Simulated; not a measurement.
Take AlN in the zinc blende structure (space group F-43m, No. 216; a = 4.403 Å) as the base. Axes: x, y, z lie along the cube axes.

Structures relaxed with plane-wave PAW DFT at the PBE level (unnamed code 420 eV), no SOC.

Base:

Simulated powder pattern, Cu Kα1, λ = 1.54056 Å (kinematic, ideal powder, no thermal factors, no anomalous dispersion; the 8 strongest lines at most, above 2 %, up to 2θ = 90°):

| 2θ (°) | I/Imax (%) | hkl |
|---|---|---|
| 35.28 | 100 | (111) |
| 40.96 | 11 | (200) |
| 59.31 | 50 | (220) |
| 70.93 | 33 | (311) |
| 74.60 | 3.5 | (222) |
| 88.81 | 7.3 | (400) |

After one change:

Simulated powder pattern, Cu Kα1, λ = 1.54056 Å (kinematic, ideal powder, no thermal factors, no anomalous dispersion; the 8 strongest lines at most, above 2 %, up to 2θ = 90°):

```csv
2θ (°),I/Imax (%)
35.17,100
40.54,7.3
41.43,3.5
58.67,17
59.35,33
70.28,23
71.52,11
87.71,5.0
```

Problem. Name the change that was made.
A) biaxial strain +1.00 %, plane normal [001], relaxed out of plane
B) biaxial strain +2.50 %, plane normal [001], relaxed out of plane
C) biaxial strain −2.50 %, plane normal [001], relaxed out of plane
D) biaxial strain +1.50 %, plane normal [001], relaxed out of plane

Solution. A, biaxial strain +1.00 %, plane normal [001], relaxed out of plane. Its volume per atom is 10.77 Å³ against 10.67 Å³, and its space group is I-4m2 (No. 119).

Whether these cells are dynamically stable was not tested. This is not the structure that AlN has at room temperature and ambient pressure.
